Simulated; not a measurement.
## One base run on a (101) slab of Rh (cut from a parent of space group no. 225; 12 atoms in the cell) and variants with three or four settings moved

```xyz
12
Lattice="3.8060 0.0000 0.0000 0.0000 5.3825 0.0000 0.0000 0.0000 22.7281" Properties=species:S:1:pos:R:3 pbc="T T T"
Rh     0.0489     2.4149     9.3093
Rh     1.9873     1.1665     7.8864
Rh    -0.0468     5.1560     9.3950
Rh     1.8590     3.7383     8.0078
Rh    -0.1091     5.1715    12.0304
Rh     1.9519     3.7270    10.6969
Rh    -0.0477     2.5176    11.9724
Rh     1.8714     1.0652    10.6641
Rh    -0.0046     2.3721    14.6800
Rh     1.9147     1.1791    13.5147
Rh    -0.0096     5.1915    14.7239
Rh     2.0025     3.9775    13.4873
```

Base run A: PBEsol, PAW files made with PBE, self-consistent single point.

Its settings: basis.ecutwfc = 30.9 Ry; kpoints.mp_grid.grid = 5 4 1; hamiltonian.xc = pbesol; hamiltonian.pseudopotentials = {kind: paw} (the program's default PAW files); scf.occupations.method = fermi_dirac; scf.occupations.width = 0.0073 Ry.

The starting cell comes from a database of computed structures (which also holds hypothetical and non-ambient phases and stackings), without a prior relaxation at this level. The slab is cut from that crystal, and its faces are unrelaxed. Its atoms were displaced at random. Spin polarisation is off. In the base run, forces exceed 1 eV/Å.

Total energies depend on the potentials, the functional and any Hubbard or dispersion term, so they are compared only between runs that share all of them.

Runs:
- B: hamiltonian.pseudopotentials: {kind: paw} (the program's default PAW files) → {kind: paw_fr}; magnetization.noncollinear: default → true; magnetization.spin_orbit: default → true [PBEsol with spin-orbit coupling]
- C: hamiltonian.xc: pbesol → lda; hamiltonian.pseudopotentials: {kind: paw} (the program's default PAW files) → {kind: paw_fr}; magnetization.noncollinear: default → true; magnetization.spin_orbit: default → true [LDA (PW92) with spin-orbit coupling]

Task: What does run C change against A?

Result: The largest force goes from 2.274 to 2.190 eV/Å, but it sits on a different atom in each run. In C it is on the second atom listed, whose force along z rises from 1.847 eV/Å in A to 2.139 eV/Å, so the small change in the maximum hides larger changes on single atoms.

| run | largest force (eV/Å) |
|---|---|
| A | 2.274 |
| B | 2.273 |
| C | 2.190 |

Left out of this page: 1 run of the series stopped by limits of time or memory.

Keys are those of the program.
